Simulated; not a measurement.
Start from NbAs (space group I4_1md, No. 109; a = 3.458 Å, c = 11.764 Å).

The other end (x = 1) is TaAs (space group I4_1md, No. 109): 17.34 Å³/atom, gap zero.

Calculations: r2SCAN (PAW, spin-orbit coupling left out).

The change: Ta replaces 66.7 % of the Nb, ordered in a cell of 12 atoms (starting symmetry P1) and fully relaxed.

Starting cell:

```
CELL_PARAMETERS angstrom
      3.44750     3.44750     0.00000
     -1.72375     1.72375     5.86419
      3.44750    -6.89500     0.00000
ATOMIC_POSITIONS crystal
  Ta 0.33304 0.99822 0.66607
  Ta 0.66637 0.99822 0.33274
  Nb 0.99970 0.99822 0.99941
  Ta 0.24970 0.49822 0.99941
  Nb 0.58304 0.49822 0.66607
  Ta 0.91637 0.49822 0.33274
  As 0.13896 0.83378 0.27793
  As 0.47230 0.83378 0.94459
  As 0.80563 0.83378 0.61126
  As 0.38896 0.33378 0.27793
  As 0.72230 0.33378 0.94459
  As 0.05563 0.33378 0.61126
```

Estimate the effect on the mean first-shell distances and deviation of the volume from the linear.

The mean first-shell distances is Nb–As 2.621 Å (the shortest distance in NbAs, not the mean, is 2.624 Å), Ta–As 2.619 Å (the shortest in TaAs is 2.609 Å); the deviation of the volume from the linear (Vegard-type) interpolation is 0.0 %.

These are small ordered cells, not random alloys; other orderings at the same x differ. Spin-orbit coupling, missing from the scalar runs, can matter with Ta. Whether these cells are dynamically stable was not tested. All final runs are without spin polarisation. NbAs and TaAs are known semimetals, so their zero gap is expected.
